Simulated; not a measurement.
A stack in vacuum: 3 layers of Sb2Te3, started at antiparallel, shifted by (1/3,2/3) (facing atoms over hollows or bridges).

The numbers are results of PBE+D3(BJ) (plane waves to 420 eV, PAW), not measurements. No spin–orbit coupling; with elements this heavy it can move edges by tenths of an eV. Its k-point mesh 9×9×1, Fermi–Dirac width 0.01 eV. A dipole correction is on.

### Question
Predict its spacing and gap.

### Answer
The gap between facing atomic planes is 2.79, 2.79 Å and the step of the vacuum level across the stack (top less bottom) is -0.12 eV. The PBE gap over the mesh and listed points off it is 0.34 eV, direct and the valence and conduction edges under the vacuum level of the lower face is 4.60 and 4.25 eV.
